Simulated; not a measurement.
# Pressure series in TaC

Start from TaC in the rock salt structure (space group Fm-3m, No. 225).

Space group Fm-3m (No. 225); a = b = c = 4.476 Å, α = β = γ = 90.00°

```csv
atom,site,symmetry,x,y,z
C,4a,m-3m,0.0000,0.0000,0.0000
Ta,4b,m-3m,0.5000,0.5000,0.5000
```
(The calculation used a cell of 2 atoms; values per cell refer to that cell.)

Cell and atoms are relaxed at each pressure.

Level of theory: PBE (plane waves to 420 eV, PAW, spin-orbit coupling left out).

```
P (GPa)  V (Å³/atom)
-------  -----------
-2.00         11.278
-1.00         11.243
0.89          11.178
2.09          11.137
4.50          11.058
9.00          10.918
15.00         10.744
22.50         10.544
30.00         10.362
```

A third-order Birch–Murnaghan fit to these points gives V₀ = 11.21 Å³/atom, B₀ = 324 GPa and B₀′ = 4.2. At pressure 30 GPa the volume is 92.4 % of V₀.

Load acts through the strain it causes; cell and atoms are relaxed under it. Whether these cells are dynamically stable was not tested. Competing high-pressure phases were not computed. The final runs are not spin-polarised. An odd electron count without spin: TaC.

The program is a first-principles code.
